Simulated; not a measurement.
# F on Ru(0001)

The slab is Ru(0001), 3x3 cell, 3 layers, lowest layer fixed; cell 8.1 x 8.1 Å at 60°; about 4 Å thick over the host's atoms, 9 atoms held. The numbers are results of PBE-D3(BJ) (plane waves to 420 eV, PAW), not measurements. Sampling: 4x4x1 k points. The slab states were run without spin polarisation. A thicker slab, a larger cell or a denser mesh can move such energies by a tenth of an eV or more. Barriers come from a climbing-image nudged elastic band between relaxed ends, or a saddle search from its top (force threshold 0.05 eV/Å), without zero-point or thermal terms. The saddle order is not shown. The ends were relaxed from one prepared geometry each.

1. F adatom hops from its lowest site to the site near above Ru: barrier 0.13 eV forward and 0.03 eV back, reaction energy +0.10 eV; one of the two barriers is within the noise of the band and under typical zero-point energies, so that side is barely a stable state.
2. F adatom hops by one surface period along a (2.7 Å): barrier 0.08 eV forward and 0.08 eV back, reaction energy 0.00 eV.

Sign convention: final minus initial. Adsorption energies are against the free molecule and the surface state that the step starts from.
